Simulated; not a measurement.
Take SrHfO₃ in the cubic perovskite structure (space group Pm-3m, No. 221; a = 4.106 Å) as the base.

It is then changed as follows: cell and atoms relaxed at a pressure of 10 GPa.

Levels (PAW, earlier PAW set): PBEsol (420 eV, without spin-orbit coupling); HSE06 (420 eV, spin-orbit coupling left out); PBEsol+SOC (600 eV, spin-orbit coupling included).

One geometry, relaxed with PBEsol, under each level:

Notes on the quantities. electron mass: degenerate bands, along [100]; hole mass: degenerate bands, along [100].

The valence-band top lists the three highest levels at Γ (Kramers pairs under SOC), from the VBM.

```json
[
 {"level": "PBEsol", "band gap": "3.81 eV", "lowest conduction level above the VBM at special points": "Γ 3.81 eV; X 4.45 eV; R 6.40 eV", "valence-band top at Γ": "–", "electron mass": "–", "hole mass": "–"},
 {"level": "HSE06", "band gap": "5.49 eV", "lowest conduction level above the VBM at special points": "Γ 5.49 eV; X 6.17 eV; R 8.13 eV", "valence-band top at Γ": "–", "electron mass": "–", "hole mass": "–"},
 {"level": "PBEsol+SOC", "band gap": "3.67 eV", "lowest conduction level above the VBM at special points": "Γ 3.67 eV; X 4.38 eV; R 6.29 eV; M 6.72 eV", "valence-band top at Γ": "0.00, 0.00, -0.33 eV", "electron mass": "0.32, 0.73 mₑ (at Γ)", "hole mass": "0.29, 2.4 mₑ (at Γ)"}
]
```

Single points use the geometry relaxed with PBEsol. Their cutoffs differ, which shifts pressures a little. HSE06 gaps are upper bounds (no full band path). The spin-orbit shifts are approximate. With Hf present, leaving out spin-orbit coupling can change the band edges. Load acts through the strain it causes; cell and atoms are relaxed under it. Masses are band curvatures over ±0.01 Å⁻¹ around the edge. Whether these cells are dynamically stable was not tested. No other phases were tried under pressure. Many cubic perovskites are stable only at high temperature; tilts and polar distortions were not tested.
